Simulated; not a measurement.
**A computed series for ZrSiS: pressure series**

The parent structure is ZrSiS (space group P4/nmm, No. 129; a = 3.519 Å, c = 8.029 Å).

Cell and atoms are relaxed at each pressure.

Calculations: plane-wave PAW DFT at the PBEsol level (unnamed code 420 eV), scalar-relativistic without spin-orbit coupling.

Two rows of this table had their results exchanged by mistake.

| pressure | volume per atom (Å³) | shortest distance (Å) | band gap |
|---|---|---|---|
| pressure −1 GPa | 16.69 | 2.494 | zero |
| pressure 0.3 GPa | 16.53 | 2.487 | zero |
| pressure 0.7 GPa | 16.49 | 2.484 | zero |
| pressure 1.5 GPa | 16.40 | 2.480 | zero |
| pressure 3 GPa | 15.79 | 2.451 | zero |
| pressure 5 GPa | 16.03 | 2.463 | zero |
| pressure 7.5 GPa | 16.24 | 2.473 | zero |
| pressure 10 GPa | 15.57 | 2.440 | zero |

Problem. Which two?

Solution. The rows for pressure 3 GPa and pressure 7.5 GPa: the volume has to fall steadily with pressure, so 16.24 Å³ belongs to pressure 3 GPa and 15.79 Å³ to pressure 7.5 GPa.

Load acts through the strain it causes; cell and atoms are relaxed under it. No phonon test of stability was made. Competing high-pressure phases were not computed. The final runs are not spin-polarised. ZrSiS is a nodal-line semimetal, so the zero gap is a property of the material.
